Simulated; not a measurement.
Consider a (111) superlattice of 4 double layers of MgTe and 5 of HgTe (both in the zinc blende type), in-plane lattice that of HgTe; the cell holds Mg4Te9Hg5 (MgTe held in this type, which need not be the stable form).

All values below come from PBE (plane waves to 420 eV, PAW). Spin–orbit coupling is left out; with elements this heavy it can move edges by tenths of an eV. Its k-point mesh 9×9×1, Fermi–Dirac width 0.01 eV.

Task: Predict its period and gap.

Result: 
| Property | Value |
|---|---|
| period | 33.95 Å |
| in-plane lattice vector | 4.703 Å |
| strain of bulk MgTe held on this lattice, in plane and along the normal | +2.17 %, then -1.70 % |
| PBE gap of the superlattice over the mesh and listed points off it | under 0.05 eV |
